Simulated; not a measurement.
## Carrier properties of BAs (Imm2)

Here is the system:

```yaml
crystal:
  lattice:
    - [0.07686, 2.45824, 2.34422]
    - [2.45824, 0.07686, 2.34422]
    - [2.53510, 2.53510, 0.00000]
  atoms:
    - { symbol: B, position: [0.00265, 0.00265, 0.99735] }
    - { symbol: As, position: [0.24735, 0.24735, 0.25265] }
```

Method: PBE with spin-orbit coupling, rigid bands (plane waves, PAW). Condition of this run: uniaxial stress along [110] of -16 GPa (compression positive) (the target of the relaxation). Geometry: cell and atoms relaxed with PBEsol, then loaded as said.

```json
{
 "band_gap": "0.30 eV",
 "electron conductivity mass (300 K, dilute)": "0.26 (x), 0.26 (y), 2.8 (z) mₑ",
 "effective density of states N_c (300 K)": "2.0e19 cm⁻³",
 "density_of_states_mass_electrons": "0.85 mₑ",
 "Seebeck coefficient, n-type 1e19 cm⁻³, 300 K": "-275 μV/K",
 "best n-type power factor at 300 K for τ = 10 fs (best axis; densities from 1e16 to 1e21 cm⁻³ tried, whether or not they can be reached)": "10.6 μW/(cm·K²) at 3e19 cm⁻³"
}
```

Rigid bands; masses and Seebeck coefficients take one relaxation time τ for all states and one kind of carrier; polarons and phonon drag are left out. Geometry: cell and atoms relaxed with PBEsol.
